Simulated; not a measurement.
Take NaF in the rock salt structure (space group Fm-3m, No. 225; a = 4.701 Å) as the base.

Computed with an electronic-structure code, PBE, PAW, cutoff 420 eV, no SOC.

Before the change:

```
Property               Result
-------------  --------------
Electron mass 0.565 mₑ (at Γ)
Band gap              6.09 eV
Pressure             0.00 GPa
```

One thing is altered: an isotropic linear strain of +0.50 %; the atoms relax in the strained cell.

Q: What does the calculation give for the energy relative to the base after the change?

A: The energy grows by 0.4 meV/atom.

Q: Estimate the effect on the electron mass.

A: The electron mass barely changes: it goes from 0.565 mₑ (at Γ) to 0.566 mₑ (at Γ).

Q: What does the calculation give for the band gap after the change?

A: The band gap shrinks by 0.08 eV, from 6.09 eV to 6.01 eV.

Q: Estimate the effect on the pressure.

A: The pressure goes from zero to -0.65 GPa.

Masses are band curvatures over ±0.01 Å⁻¹ around the edge. Stability against distortions was not tested.
